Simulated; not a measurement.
HfC: energy against strain

HfC (rock salt, Fm-3m, 12.579 Å³/atom at rest) under an equal strain ε in the (001) plane with the normal axis free, as in a coherent film. PBE in a plane-wave DFT program (PAW, default set), 420 eV, 21×21×21 Γ-centred mesh, Fermi-Dirac smearing 0.10 eV; ions are relaxed within the symmetry of each cell.

Here s stands for strain and y for E less E0.

| strain (%) | E less E0 (meV/atom) |
|---|---|
| -1.50 | 10.41 |
| -1.00 | 4.54 |
| -0.50 | 1.11 |
| 0.00 | 0.00 |
| 0.50 | 1.07 |
| 1.00 | 4.24 |
| 1.50 | 9.38 |
| 3.00 | ? |

Fit y against s with a parabola, and predict the withheld value at s = 3.00.

Least squares gives y = -0.008 - 0.2664·s + 4.4005·s². Residuals (row less fit): 0.117, -0.119, -0.115, 0.008, 0.111, 0.114, -0.114; standard error 0.141 (degrees of freedom: 4). Twice the quadratic coefficient over the volume, 2 × 4.4005 meV × 10⁴ × 0.1602 / 12.579 Å³, is twice the biaxial elastic modulus of this plane = 1121 ± 16 GPa. At the withheld row, y = -0.008 - 0.2664 × 3.0 + 4.4005 × 3.0² = 38.797 meV/atom. The calculation gives 35.65 meV/atom, 3.147 meV/atom below the prediction (8.8 % of the range of y in the table). The row lies outside the fitted rows, so this is an extrapolation. From the scatter of the fitted rows alone, a prediction at this place has a standard error of 0.539 meV/atom, so the miss is 5.8 times that.

One order more, fitted to all 13 runs of the series, follows each within 0.03, so the miss is the next term of a smooth law. In a metal these values are sensitive to mesh and smearing; energies are taken to zero smearing, stresses follow the free energy. Rows are the converged runs of the series near zero and its far end; series whose fitted rows scatter by over a few per cent of the range, as at a crossing or softening among them, aren't shown in this form. Most that stay on the fit to the last digits aren't either.
